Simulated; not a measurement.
The parent structure is BP in the zinc blende structure (space group F-43m, No. 216; a = 4.5366 Å). Axes: x, y, z lie along the cube axes.

Structures relaxed with r2SCAN, no spin-orbit coupling.

Base:

Simulated powder pattern, Cu Kα, λ = 1.54184 Å (kinematic, ideal powder, no thermal factors, no anomalous dispersion; the 14 strongest lines at most, above 2 %, up to 2θ = 90°):

| 2θ (°) | I/Imax (%) | hkl |
|---|---|---|
| 34.24 | 100 | (111) |
| 39.74 | 25 | (200) |
| 57.46 | 43 | (220) |
| 68.61 | 35 | (311) |
| 72.13 | 5.8 | (222) |
| 85.65 | 7.1 | (400) |

Perturbation: the cell is compressed by 1.50 % along z with no lateral relaxation; the atoms relax in the strained cell.

Problem. Predict the new powder pattern.

Solution. 
Simulated powder pattern, Cu Kα, λ = 1.54184 Å (kinematic, ideal powder, no thermal factors, no anomalous dispersion; the 14 strongest lines at most, above 2 %, up to 2θ = 90°):

```csv
2θ (°),d (Å),I/Imax (%),hkl
34.42,2.606,100,(111)
39.74,2.268,17,(200)
40.37,2.234,8.0,(020)
57.46,1.604,14,(202)
57.94,1.592,28,(220)
68.72,1.366,24,(311)
69.59,1.351,11,(131)
72.55,1.303,5.8,(222)
85.65,1.134,4.8,(400)
87.27,1.117,2.3,(040)
```

The indices refer to the base's conventional cell. In the new pattern they are written in the order x, z, y, so the middle index belongs to the compressed z axis. One index is shown for lines that coincide. The space group is now I-4m2 (No. 119).

Stability against distortions was not tested.
